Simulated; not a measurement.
A structure of (CdSe)7/(HgS)7 zinc blende (110) superlattice on HgS (CdSe and HgS held in this type, which need not be the stable form) off equilibrium:

```xyz
28
Lattice="4.2375 0.0000 0.0000 0.0000 5.9900 0.0000 0.0000 0.0000 30.5013" Properties=species:S:1:pos:R:3 pbc="T T T"
Cd     0.0000     0.0000     0.0000
Se     2.1187     1.4975     0.0000
Cd     2.1187     2.9950     2.2386
Se     0.0000     4.4925     2.2386
Cd     0.0000     0.0000     4.4772
Se     2.1187     1.4975     4.4772
Cd     2.1187     2.9950     6.7158
Se     0.0000     4.4925     6.7158
Cd     0.0000     0.0000     8.9544
Se     2.1187     1.4975     8.9544
Cd     2.1187     2.9950    11.1930
Se     0.0000     4.4925    11.1930
Cd     0.0000     0.0000    13.4316
Se     2.1187     1.4975    13.4316
Hg     2.1187     2.9950    15.6102
S      0.0000     4.4925    15.6102
Hg     0.0000     0.0000    17.7290
S      2.1187     1.4975    17.7290
Hg     2.1187     2.9950    19.8477
S      0.0000     4.4925    19.8477
Hg     0.0000     0.0000    21.9665
S      2.1187     1.4975    21.9665
Hg     2.1187     2.9950    24.0852
S      0.0000     4.4925    24.0852
Hg     0.0000     0.0000    26.2039
S      2.1187     1.4975    26.2039
Hg     2.1187     2.9950    28.3227
S      0.0000     4.4925    28.3227
```

Level of theory: PBE (plane waves to 420 eV, PAW). Spin–orbit coupling is left out. Its k-point mesh 7×5×1, Fermi–Dirac width 0.01 eV.

Question: What forces act on the atoms (eV/Å, in the order given), and what is the pressure?

Answer: 
```csv
atom,Fx,Fy,Fz
Cd1,0.000,-0.527,-0.232
Se2,0.000,0.194,0.254
Cd3,0.000,-0.352,0.013
Se4,0.000,0.357,-0.008
Cd5,0.000,-0.353,0.004
Se6,0.000,0.352,-0.001
Cd7,0.000,-0.352,0.000
Se8,0.000,0.353,0.000
Cd9,0.000,-0.353,-0.004
Se10,0.000,0.352,0.001
Cd11,0.000,-0.352,-0.013
Se12,0.000,0.357,0.008
Cd13,0.000,-0.527,0.232
Se14,0.000,0.194,-0.254
Hg15,0.000,0.190,0.226
S16,0.000,0.133,-0.207
Hg17,0.000,-0.001,-0.026
S18,0.000,0.004,0.020
Hg19,0.000,0.002,-0.009
S20,0.000,0.002,0.003
Hg21,0.000,-0.001,0.000
S22,0.000,-0.002,0.000
Hg23,0.000,0.002,0.009
S24,0.000,0.002,-0.003
Hg25,0.000,-0.001,0.026
S26,0.000,0.004,-0.020
Hg27,0.000,0.190,-0.226
S28,0.000,0.133,0.207
```

Pressure: 1.28 GPa.
